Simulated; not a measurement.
Response to strain in SnO

Base system: SnO (space group P4/nmm, No. 129; a = 3.769 Å, c = 4.557 Å; layered, stacked along the Cartesian z axis; relaxed with 0.1 eV smearing). Axes: x, y, z lie along a, b, c of the conventional cell.

Strains are applied to the cell and any free atomic positions relax; under biaxial strain the out-of-plane vector relaxes too.

All numbers come from an electronic-structure code, PBEsol-D3(BJ), PAW, cutoff 420 eV, spin-orbit coupling left out.

Notes on the quantities. pressure: mean of the normal stresses, compression positive.

| change | pressure | out-of-plane strain | shortest interatomic distance |
|---|---|---|---|
| base | 0.0 GPa | – | 2.211 Å |
| biaxial strain +0.60 %, plane normal [001], relaxed out of plane | -0.7 GPa | -0.39 % | 2.216 Å |
| biaxial strain +1.20 %, plane normal [001], relaxed out of plane | -1.4 GPa | -0.80 % | 2.222 Å |
| biaxial strain +1.80 %, plane normal [001], relaxed out of plane | -2.0 GPa | -1.23 % | 2.227 Å |
| biaxial strain +2.40 %, plane normal [001], relaxed out of plane | -2.6 GPa | -1.69 % | 2.232 Å |
| biaxial strain +3.00 %, plane normal [001], relaxed out of plane | -3.2 GPa | -2.17 % | 2.238 Å |

Whether these cells are dynamically stable was not tested. All final runs are without spin polarisation.
